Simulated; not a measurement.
## Point defects in TaS2

The parent structure is a 12-atom supercell of TaS2 in the CdI2 type structure (space group P-3m1, No. 164; layered, stacked along the Cartesian z axis) at its relaxed geometry, undistorted: the charge-density wave that real 1T-TaS2 forms on cooling is left out.

```
CELL_PARAMETERS angstrom
      6.65765     0.00000     0.00000
     -3.32882     5.76569     0.00000
     -1.66441    -2.88285     5.78549
ATOMIC_POSITIONS crystal
  Ta 0.00000 0.00000 0.00000
  Ta 0.00000 0.50000 0.00000
  Ta 0.50000 0.00000 0.00000
  Ta 0.50000 0.50000 0.00000
  S  0.30017 0.46684 0.26700
  S  0.30017 0.96684 0.26700
  S  0.80017 0.46684 0.26700
  S  0.80017 0.96684 0.26700
  S  0.69983 0.53316 0.73300
  S  0.69983 0.03316 0.73300
  S  0.19983 0.53316 0.73300
  S  0.19983 0.03316 0.73300
```

One neutral defect a cell, atoms relaxed at fixed cell.

All numbers come from PBE-D3(BJ)/PAW, no spin-orbit coupling.

```json
[
 {"change": "perfect supercell", "pressure": "0.0 GPa", "largest displacement of a host atom from its site in the perfect cell": "–"},
 {"change": "S vacancy", "pressure": "…", "largest displacement of a host atom from its site in the perfect cell": "…"},
 {"change": "P on a S site", "pressure": "0.1 GPa", "largest displacement of a host atom from its site in the perfect cell": "0.04 Å"},
 {"change": "S on a Ta site (antisite)", "pressure": "2.5 GPa", "largest displacement of a host atom from its site in the perfect cell": "0.22 Å"},
 {"change": "Li interstitial (started 2.01 Å from the nearest host atom)", "pressure": "4.9 GPa", "largest displacement of a host atom from its site in the perfect cell": "0.29 Å"},
 {"change": "Li interstitial (started 2.35 Å from the nearest host atom), symmetric start", "pressure": "2.0 GPa", "largest displacement of a host atom from its site in the perfect cell": "0.06 Å"}
]
```

**Question.** Some entries are withheld; estimate them.

**Answer.** 
- S vacancy, pressure: -3.1 GPa
- S vacancy, largest displacement of a host atom from its site in the perfect cell: 0.08 Å

In so small a cell the defect repeats every few ångströms: this is an ordered compound, not a dilute defect. Defects with a symmetric start kept the site's symmetry and may sit on a saddle; the others started slightly shaken. The final runs are not spin-polarised. An odd electron count without spin: Ta4PS7, TaS3 and LiTa4S8.
